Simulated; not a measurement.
Base system: ZnGeP$_{2}$ in the chalcopyrite structure (space group I-42d, No. 122; a = 5.4243 Å, c = 10.7097 Å). Axes: x, y, z lie along a, b, c of the conventional cell.

Computed with PBEsol (plane waves to 420 eV, PAW, no spin-orbit coupling).

Now apply this change: uniaxial strain ε_xx = −0.75 %, all other strain components held at zero, atoms relaxed at fixed cell.

### Question
Predict the stress tensor and what it implies for the stiffness.

### Answer
Stress of the strained cell less that of the base (GPa, compression positive):
```
   0.99    0.00    0.00
   0.00    0.46    0.00
   0.00    0.00    0.46
```

Then −Δσ_ii/ε with ε = -0.0075 gives relaxed-ion elastic constants: C11 ≈ 132 GPa, C12 ≈ 61 GPa and C13 ≈ 62 GPa.

No phonon test of stability was made.

The program is an electronic-structure code.
